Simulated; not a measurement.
Start of a relaxation of Ir3Nb (1 1 0) on silicon (1 1 0) (film strained to the substrate, started from cuts of the bulks and a machine-learned relaxation), prepared with a machine-learned potential:

```yaml
crystal:
  lattice:
    - [3.86787, 0.00000, -0.06076]
    - [3.86787, 5.47000, -0.03781]
    - [0.53805, 0.11183, 25.75935]
  atoms:
    - { symbol: Si, position: [0.18452, 0.47675, 0.10700] }
    - { symbol: Si, position: [0.43708, 0.72459, 0.11344] }
    - { symbol: Si, position: [0.15314, 0.00186, 0.04484] }
    - { symbol: Si, position: [0.42471, 0.23045, 0.02598] }
    - { symbol: Si, position: [0.17376, 0.48440, 0.26097] }
    - { symbol: Si, position: [0.42402, 0.73411, 0.26156] }
    - { symbol: Si, position: [0.17660, 0.98352, 0.18670] }
    - { symbol: Si, position: [0.42578, 0.23432, 0.18535] }
    - { symbol: Si, position: [0.17730, 0.47831, 0.41183] }
    - { symbol: Si, position: [0.42675, 0.72884, 0.41061] }
    - { symbol: Si, position: [0.17414, 0.98324, 0.33607] }
    - { symbol: Si, position: [0.42458, 0.23280, 0.33634] }
    - { symbol: Si, position: [0.22653, 0.43188, 0.57099] }
    - { symbol: Si, position: [0.47149, 0.68702, 0.55110] }
    - { symbol: Si, position: [0.18118, 0.97447, 0.48507] }
    - { symbol: Si, position: [0.43282, 0.22274, 0.48885] }
    - { symbol: Nb, position: [0.26277, 0.89530, 0.63850] }
    - { symbol: Ir, position: [0.77149, 0.38522, 0.62603] }
    - { symbol: Nb, position: [0.76820, 0.38659, 0.74117] }
    - { symbol: Ir, position: [0.27224, 0.88232, 0.74560] }
    - { symbol: Ir, position: [0.51737, 0.13875, 0.68838] }
    - { symbol: Ir, position: [0.02114, 0.63505, 0.68503] }
    - { symbol: Nb, position: [0.26541, 0.88741, 0.85370] }
    - { symbol: Ir, position: [0.77943, 0.37297, 0.85348] }
    - { symbol: Ir, position: [0.01832, 0.63519, 0.79784] }
    - { symbol: Ir, position: [0.51536, 0.13812, 0.79814] }
    - { symbol: Nb, position: [0.76352, 0.38966, 0.96394] }
    - { symbol: Ir, position: [0.28986, 0.85970, 0.96100] }
    - { symbol: Ir, position: [0.51412, 0.13867, 0.91649] }
    - { symbol: Ir, position: [0.01507, 0.63621, 0.90419] }
```

The numbers are results of PBE (plane waves to 420 eV, PAW), not measurements. Scalar-relativistic, without spin–orbit coupling; the runs are not spin-polarised. Its k-point mesh 10×6×1, Fermi–Dirac width 0.05 eV.

Held fixed: cell quantities a, b, gamma; free forces relaxed under 0.04 eV/Å.

Problem. What does it relax into, and how much energy is released?

Solution. The energy falls by 2.488 eV, and the end has space group P1.

```yaml
crystal:
  lattice:
    - [3.86725, 0.00052, -0.09240]
    - [3.86993, 5.46828, 0.06584]
    - [0.31731, 0.75187, 25.12812]
  atoms:
    - { symbol: Si, position: [0.11839, 0.52761, 0.11296] }
    - { symbol: Si, position: [0.37117, 0.77522, 0.11715] }
    - { symbol: Si, position: [0.11721, 0.02272, 0.03752] }
    - { symbol: Si, position: [0.33303, 0.30739, 0.03460] }
    - { symbol: Si, position: [0.16561, 0.49139, 0.26764] }
    - { symbol: Si, position: [0.41686, 0.74032, 0.27007] }
    - { symbol: Si, position: [0.13923, 0.01251, 0.19291] }
    - { symbol: Si, position: [0.38965, 0.26199, 0.19083] }
    - { symbol: Si, position: [0.21001, 0.45597, 0.41927] }
    - { symbol: Si, position: [0.46821, 0.69661, 0.42512] }
    - { symbol: Si, position: [0.19370, 0.97000, 0.34761] }
    - { symbol: Si, position: [0.44406, 0.21933, 0.34408] }
    - { symbol: Si, position: [0.35154, 0.25598, 0.57770] }
    - { symbol: Si, position: [0.91622, 0.68717, 0.57567] }
    - { symbol: Si, position: [0.28109, 0.91756, 0.50364] }
    - { symbol: Si, position: [0.53243, 0.16150, 0.48941] }
    - { symbol: Nb, position: [0.16427, 0.93520, 0.61891] }
    - { symbol: Ir, position: [0.67635, 0.43570, 0.62130] }
    - { symbol: Nb, position: [0.71102, 0.40868, 0.73309] }
    - { symbol: Ir, position: [0.21234, 0.90785, 0.73311] }
    - { symbol: Ir, position: [0.44807, 0.16997, 0.67889] }
    - { symbol: Ir, position: [0.93903, 0.67878, 0.67833] }
    - { symbol: Nb, position: [0.25030, 0.87776, 0.84392] }
    - { symbol: Ir, position: [0.75313, 0.37502, 0.84563] }
    - { symbol: Ir, position: [0.98408, 0.64033, 0.78937] }
    - { symbol: Ir, position: [0.48059, 0.14277, 0.78945] }
    - { symbol: Nb, position: [0.78230, 0.35412, 0.95655] }
    - { symbol: Ir, position: [0.29828, 0.83775, 0.95460] }
    - { symbol: Ir, position: [0.52481, 0.10727, 0.90129] }
    - { symbol: Ir, position: [0.01570, 0.61595, 0.89956] }
```
